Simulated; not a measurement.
Base system: YN in the rock salt structure (space group Fm-3m, No. 225; a = 4.896 Å). Axes: x, y, z lie along the cube axes.

Calculations: DFT with r2SCAN, PAW potentials and a 500 eV plane-wave cutoff, scalar-relativistic without spin-orbit coupling.

Strains are applied to the cell and any free atomic positions relax.

One change was made to it. Results:

The energy goes up by 1.8 meV/atom; the valley order (the lowest conduction-band minima on the path, energy above the VBM, named in the base's zone) changes from X along ⟨100⟩ 0.58 eV to X along [001] 0.54 eV; X along [100] 0.54 eV; the shortest interatomic distance remains 2.448 Å; the smallest direct gap shrinks by 0.05 eV (0.98 eV → 0.93 eV).

What was done to the base?
A. tensor shear ε_xy = +1.71 %
B. tensor shear ε_xy = +0.86 %
C. tensor shear ε_xy = +1.14 %

B, tensor shear ε_xy = +0.86 %. For comparison, the valley order in the other runs: tensor shear ε_xy = +1.71 % gives X along [001] 0.49 eV; X along [100] 0.49 eV; tensor shear ε_xy = +1.14 % gives X along [001] 0.52 eV; X along [100] 0.53 eV.

No phonon test of stability was made.
